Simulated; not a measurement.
The reference is Re in the hcp (Mg type) structure (space group P6_3/mmc, No. 194; a = 2.7508 Å, c = 4.4414 Å).

The other end (x = 1) is Ta in the hcp (Mg type) structure (space group P6_3/mmc, No. 194; a model cell, its experimental status unchecked): 18.11 Å³/atom, gap zero; this end may not be an ambient phase.

The values are results of DFT with PBEsol, PAW potentials and a 420 eV plane-wave cutoff, spin-orbit coupling left out, not measurements.

Before the change:

```
Property           Result
---------------  --------
Volume per atom  14.55 Å³
```

Now apply this change: Ta replaces 75.0 % of the Re, ordered in a cell of 8 atoms (starting symmetry P2/m) and fully relaxed.

Starting cell:

```yaml
crystal:
  lattice:
    - [-2.90959, 0.00000, 0.00000]
    - [0.00000, -5.03956, 4.69778]
    - [0.00000, 5.03956, 4.69778]
  atoms:
    - { symbol: Ta, position: [0.00000, 0.20833, 0.54167] }
    - { symbol: Ta, position: [0.50000, 0.95833, 0.79167] }
    - { symbol: Ta, position: [0.00000, 0.70833, 0.04167] }
    - { symbol: Re, position: [0.50000, 0.45833, 0.29167] }
    - { symbol: Re, position: [0.50000, 0.04167, 0.20833] }
    - { symbol: Ta, position: [0.00000, 0.79167, 0.45833] }
    - { symbol: Ta, position: [0.50000, 0.54167, 0.70833] }
    - { symbol: Ta, position: [0.00000, 0.29167, 0.95833] }
```

Task: Estimate the effect on the volume per atom.

Result: The volume per atom goes up by 2.18 Å³, from 14.55 Å³ to 16.73 Å³. The alloy cell did not stay hcp: it relaxed to a tetragonal, bcc-like ordered structure (P4/mmm), so the change includes that of the lattice type.

Each cell is one ordered arrangement of few atoms, which overstates ordering effects compared with a random alloy. No phonon test of stability was made. The final runs are not spin-polarised. The hcp structure of the Ta end is not the one that Ta has at room temperature and ambient pressure, which is bcc.
